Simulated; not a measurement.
**A computed series for PbO: thickness series**

The reference is PbO (space group P4/nmm, No. 129; a = 4.034 Å, c = 4.995 Å; layered, stacked along the Cartesian z axis).

Free-standing slabs (4 atom(s) a layer) normal to the stacking axis with 15 Å of vacuum; in-plane cell relaxed.

Calculations: PBE-D3(BJ) (plane waves to 420 eV, PAW, scalar-relativistic without spin-orbit coupling).

Notes on the quantities. excess energy per area of both faces: slab less bulk energy over the cell's area: twice a surface energy; band gap: an upper bound: an edge found on the path is not a true extremum; the base alone.

| change | thickness between the outermost nuclei | excess energy per area of both faces | band gap | in-plane lattice parameter a | shortest interatomic distance |
|---|---|---|---|---|---|
| base | – | – | 1.27 eV | 4.034 Å | 2.341 Å |
| 1 layer | 2.41 Å | 0.39 J/m² | 2.59 eV | 4.014 Å | 2.341 Å |
| 2 layers | 7.48 Å | 0.41 J/m² | 2.01 eV | 4.022 Å | 2.341 Å |
| 3 layers | 12.49 Å | 0.42 J/m² | 1.65 eV | 4.025 Å | 2.339 Å |

Slab and bulk use different k-meshes, which limits the precision of the excess energy. Spin-orbit coupling, missing from the scalar runs, can matter with Pb. Whether these cells are dynamically stable was not tested. The D3 term's C6 switches between coordination references near this geometry, which can add small steps to energies.

The program is an electronic-structure code.
